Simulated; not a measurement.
Free (100) slabs of silicon with 2×1 rows of surface dimers and one H on each surface atom of both faces, in the program (plane waves, PAW), at the bulk's in-plane lattice; atoms relaxed with PBE, other levels single points on them (HSE06 on coarser meshes, which can miss the band edges unevenly). Band gaps and levels are read on the runs' k-meshes; no spin-orbit coupling. At 2 planes the dimerised atoms form separate ribbons, not a continuous film. A dash marks a level that was not run or shows no clear gap.

```tsv
atomic planes	thickness (Å)	PBE gap (eV)	valence edge under vacuum (eV)	conduction edge under vacuum (eV)	HSE06 gap (eV)
2	1.3	1.06	4.79	3.73	1.79
6	6.6	1.18	5.05	3.86	1.84
8	9.3	1.14	5.00	3.86	1.79
10	12.0	1.01	4.95	3.94	1.67
12	14.7	0.93	4.89	3.96	1.55
16	20.2	0.82	4.79	3.97	1.42
20	25.7	0.77	4.73	3.96	–
24	31.1	0.72	4.70	3.98	–
32	42.1	0.68	4.66	3.98	–
```

The program is a first-principles code.
